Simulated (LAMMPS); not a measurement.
Consider a symmetric tilt boundary about [001] in Pd (fcc), boundary plane (540) of one grain on (5-40) of the other (0 K).

All values are model results, not measurements: classical force field (static), pair style eam, the elements' _u3.eam files (universal-3 set of Foiles, Baskes and Daw), run in LAMMPS.

Starting crystal:

```cif
data_Pd4
_chemical_formula_sum 'Pd4'
_space_group_name_H-M_alt 'Fm-3m'
_space_group_IT_number 225
_space_group_name_Hall '-F 4 2 3'
_cell_length_a 3.89000
_cell_length_b 3.89000
_cell_length_c 3.89000
_cell_angle_alpha 90.000
_cell_angle_beta 90.000
_cell_angle_gamma 90.000
loop_
_atom_site_label
_atom_site_type_symbol
_atom_site_symmetry_multiplicity
_atom_site_Wyckoff_symbol
_atom_site_fract_x
_atom_site_fract_y
_atom_site_fract_z
_atom_site_occupancy
Pd1 Pd 4 a 0.00000 0.00000 0.00000 1
```

Q: Give the largest excess energy of an atom, the boundary energy (lowest found) and the excess volume as this potential yields them.

A: largest excess energy of an atom: 0.28 eV; boundary energy (lowest found): 0.539 J/m²; excess volume: 0.13 Å.

Caution: the lowest energy was reached by 2 of 61 starts, so a lower structure may have been missed.
